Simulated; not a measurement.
Bond-angle distributions (per cent of the angles at each element, bins of 10°) of a relaxed model of amorphous Hf9Al24O54 at 5.28 g/cm³. All values below come from PBE, scalar-relativistic without spin-orbit coupling (plane waves to 420 eV, PAW).

A CHGNet melt-quench gave the starting glass, which DFT then relaxed. O atoms were pushed apart under 1.9 Å during the dynamics, to hinder bonds among them. The hot cell started wider than the set density and was brought back towards it in steps. It is the lowest in DFT energy of 2 quenches. It is a model cell: composition and starting density were chosen by hand, and all elements were melted together. No dispersion term was used. A short ab initio anneal came between quench and relaxation. Its density started from a set value of 5.28 and ended at 5.28 g/cm³. The quench (nominally 380 K/ps over its main leg) was far faster than any real one, so the model tends to hold more defects than a real film. One small periodic cell is one sample of the glass; other quenches scatter about these values. The volume was held where the preparation left it and the shape relaxed, at a PBE pressure of 0.6 GPa. Stress components on the final sampling reach 0.7 GPa.

Bonds are counted up to Hf-Hf 3.34 Å, Hf-Al 3.00 Å, Hf-O 2.56 Å, Al-Al 2.66 Å, Al-O 2.50 Å, O-O 1.58 Å. Two cations that share two anions don't count as bonded, nor two that share one unless they lie closer than Hf-Hf 3.25 Å, Hf-Al 2.92 Å, Al-Al 2.59 Å.

```json
[
 {"angle (°)": "50-60", "at Hf": "0", "at Al": "0", "at O": "0"},
 {"angle (°)": "60-70", "at Hf": "9", "at Al": "0", "at O": "0"},
 {"angle (°)": "70-80", "at Hf": "18", "at Al": "8", "at O": "0"},
 {"angle (°)": "80-90", "at Hf": "15", "at Al": "22", "at O": "7"},
 {"angle (°)": "90-100", "at Hf": "14", "at Al": "19", "at O": "21"},
 {"angle (°)": "100-110", "at Hf": "9", "at Al": "16", "at O": "21"},
 {"angle (°)": "110-120", "at Hf": "4", "at Al": "14", "at O": "15"},
 {"angle (°)": "120-130", "at Hf": "6", "at Al": "5", "at O": "16"},
 {"angle (°)": "130-140", "at Hf": "8", "at Al": "4", "at O": "10"},
 {"angle (°)": "140-150", "at Hf": "8", "at Al": "1", "at O": "6"},
 {"angle (°)": "150-160", "at Hf": "4", "at Al": "4", "at O": "3"},
 {"angle (°)": "160-170", "at Hf": "3", "at Al": "4", "at O": "1"},
 {"angle (°)": "170-180", "at Hf": "0", "at Al": "3", "at O": "0"}
]
```

They go with these counts of neighbours within the cut-offs, cation contacts included: Hf mean 6.4, most often 7; Al mean 4.8, most often 5; O mean 3.2, most often 3.
